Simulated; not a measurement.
Consider HfC in the rock salt structure (space group Fm-3m, No. 225; a = 4.6513 Å; relaxed with 0.1 eV smearing). Axes: x, y, z lie along the cube axes.

Method: PBE, no SOC.

It is then changed as follows: the cell is compressed by 2.50 % along z with no lateral relaxation; the atoms relax in the strained cell.

**Question.** Predict the stress tensor and what it implies for the stiffness.

**Answer.** Stress of the strained cell less that of the base (GPa, compression positive):
```
    2.7     0.0     0.0
    0.0     2.7     0.0
    0.0     0.0    14.3
```

Then −Δσ_ii/ε with ε = -0.0250 gives secant stiffness values (nonlinear terms included at this strain): C33 ≈ 571 GPa, C13 ≈ 106 GPa and C23 ≈ 106 GPa.

As a check, the harmonic strain energy −½ V₀ Δσ:ε is 14 meV/atom; the computed energy rise is 13 meV/atom.

Whether these cells are dynamically stable was not tested. The final runs are not spin-polarised.
